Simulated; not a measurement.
## Na, thickness series

Base system: Na in the bcc (W type) structure (space group Im-3m, No. 229).

```
Na
1.0
   -2.09840     2.09840     2.09840
    2.09840    -2.09840     2.09840
    2.09840     2.09840    -2.09840
Na
1
Direct
  0.00000   0.00000   0.00000
```

Cartesian axes are those of the cell as printed.

Free-standing slabs (1 atom(s) a layer) normal to [110] with 15 Å of vacuum; in-plane cell held at bulk.

All numbers come from PBE (PAW, no spin-orbit coupling), earlier PAW set.

Notes on the quantities. excess energy per area of both faces: slab less bulk energy over the cell's area: twice a surface energy; uncertain by up to 0.09 J/m²; layer's space group: with vacuum.

| variant | excess energy per area of both faces | layer's space group | thickness between the outermost nuclei | shortest interatomic distance |
|---|---|---|---|---|
| base | – | – | – | 3.635 Å |
| 1 layer | – | Cmmm (No. 65) | – | 3.635 Å |
| 2 layers | 0.42 J/m² | Cmme (No. 67) | 2.97 Å | 3.635 Å |
| 3 layers | 0.43 J/m² | Cmmm (No. 65) | 5.85 Å | 3.600 Å |
| 4 layers | 0.42 J/m² | Cmme (No. 67) | 8.78 Å | 3.596 Å |
| 5 layers | 0.4 J/m² | Cmmm (No. 65) | 11.70 Å | 3.595 Å |
| 6 layers | 0.4 J/m² | Cmme (No. 67) | 14.56 Å | 3.568 Å |
| 7 layers | 0.4 J/m² | Cmmm (No. 65) | 17.57 Å | 3.581 Å |

Slab and bulk use different k-meshes, which limits the precision of the excess energy. Stability against distortions was not tested.
